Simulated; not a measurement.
Consider GeS in the GeS type structure (space group Pnma, No. 62; layered, stacked along the Cartesian x axis).

```xyz
8
Lattice="10.6609 0.0000 0.0000 0.0000 3.6812 0.0000 0.0000 0.0000 4.3557" Properties=species:S:1:pos:R:3 pbc="T T T"
Ge     6.6583     2.7609     2.7656
Ge     9.3330     0.9203     0.5878
Ge     4.0026     0.9203     1.5901
Ge     1.3279     2.7609     3.7680
S      3.7241     2.7609     4.3340
S      1.6064     0.9203     2.1562
S      6.9368     0.9203     0.0217
S      9.0546     2.7609     2.1996
```

Cartesian axes are those of the cell as printed.

Calculations: PBE-D3(BJ), spin-orbit coupling left out.

The change: tensor shear ε_yz = −0.47 % (engineering shear γ = -0.0094); the atoms relax in the strained cell.

### Question
Predict the stress tensor and what it implies for the stiffness.

### Answer
Stress of the strained cell less that of the base (GPa, compression positive):
```
   0.00    0.00    0.00
   0.00    0.01    0.39
   0.00    0.39    0.02
```

Then −Δσ/γ with γ = 2ε = -0.0094 gives relaxed-ion elastic constants: C44 ≈ 42 GPa.

Whether these cells are dynamically stable was not tested. The program warned that a D3 coordination switch lies within reach, so dispersion energies are less smooth here.
